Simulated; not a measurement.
SrSnO₃ (Pm-3m, No. 221, 5 atoms in the cell; start mp-546973; a measured phase of this formula has another space group)

Calculation: PBEsol (plane waves, PAW).

Settings: plane-wave cutoff 500 eV, 10×10×10 k mesh, Fermi–Dirac smearing 0.05 eV, scalar-relativistic PAW data made under PBE.

Cell (relaxed at this level):

```
CELL_PARAMETERS angstrom
      4.05884     0.00000     0.00000
      0.00000     4.05884     0.00000
      0.00000     0.00000     4.05884
ATOMIC_POSITIONS crystal
  Sr 0.50000 0.50000 0.50000
  Sn 0.00000 0.00000 0.00000
  O  0.50000 0.00000 0.00000
  O  0.00000 0.50000 0.00000
  O  0.00000 0.00000 0.50000
```

```yaml
band_gap: 1.37 eV (on the SCF k mesh)
```

Note: the relaxation could not lower the start's symmetry, so the cell can be a saddle point above a distorted one.

Spin–orbit coupling is not included.

Static lattice: no zero-point or thermal effects.

A start named mp-… is a Materials Project structure, which need not be a measured phase.
